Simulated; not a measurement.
K, response to strain

The parent structure is K in the bcc (W type) structure (space group Im-3m, No. 229; a = 5.2881 Å; relaxed with 0.1 eV smearing). Axes: x, y, z lie along the cube axes.

Strains are applied to the cell and any free atomic positions relax.

Computed with PBE, PAW, 420 eV (without spin-orbit coupling).

Notes on the quantities. energy relative to the base: free energy F; pressure: mean of the normal stresses, compression positive.

| change | energy relative to the base | volume per atom | pressure |
|---|---|---|---|
| base | 0 meV/atom | 73.94 Å³ | 0.0 GPa |
| uniaxial strain ε_zz = −3.00 % | +0.9 meV/atom | 71.72 Å³ | 0.1 GPa |
| uniaxial strain ε_zz = −2.50 % | +0.6 meV/atom | 72.09 Å³ | 0.1 GPa |
| uniaxial strain ε_zz = −1.50 % | +0.2 meV/atom | 72.83 Å³ | 0.1 GPa |
| uniaxial strain ε_zz = −0.50 % | 0.0 meV/atom | 73.57 Å³ | 0.0 GPa |
| uniaxial strain ε_zz = +0.50 % | 0.0 meV/atom | 74.31 Å³ | 0.0 GPa |
| uniaxial strain ε_zz = +1.50 % | +0.2 meV/atom | 75.05 Å³ | -0.1 GPa |
| uniaxial strain ε_zz = +2.00 % | +0.3 meV/atom | 75.42 Å³ | -0.1 GPa |
| uniaxial strain ε_zz = +2.50 % | … | 75.79 Å³ | -0.1 GPa |
| uniaxial strain ε_zz = +3.00 % | +0.8 meV/atom | 76.16 Å³ | -0.1 GPa |

Task: Complete the table.

Result: 
- uniaxial strain ε_zz = +2.50 %, energy relative to the base: +0.5 meV/atom

Whether these cells are dynamically stable was not tested.
